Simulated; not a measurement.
Data:

End structure of H on the 1x1 (100) surface of rock-salt TiC (cut with top plane C + Ti), one in a 1x1 cell, started at the site 'top C':

```
CELL_PARAMETERS angstrom
      3.06391     0.00000     0.00000
      0.00000     3.06391     0.00000
      0.00000     0.00000    25.50000
ATOMIC_POSITIONS crystal
  C  0.00000 0.00000 0.37102
  Ti 0.50000 0.50000 0.37574
  C  0.50000 0.50000 0.45751
  Ti 0.00000 0.00000 0.45820
  C  0.00000 0.00000 0.54326
  Ti 0.50000 0.50000 0.54066
  C  0.50000 0.50000 0.63222
  Ti 0.00000 0.00000 0.62140
  H  0.50000 0.50000 0.67647
```

Slab: 9 atoms, 6.6 Å thick at the start under the adsorbate (thin: gaps and levels are the slab's own); k 10x10x1, smearing 0.1 eV, dipole-corrected; 4 atoms held, the rest relaxed; start symmetry kept, larger cells not searched; no spin, no spin-orbit, no U, no dispersion correction. At the end it is bonded to C. In PBE it is, or lies within 0.03 eV of, the lowest of the starts that converged.

A negative adsorption energy means that the adsorbate is more stable on the surface than in its reference.

Give the change of the work function at the level PBE.

-2.38 eV

Give the change of the step from the bottom to the top vacuum level, against the clean slab at the level PBE.

-2.37 eV

What work function of the top face does PBE give?

2.07 eV

Predict the adsorption energy against ½ H2(g) from PBE.

-13 kJ/mol
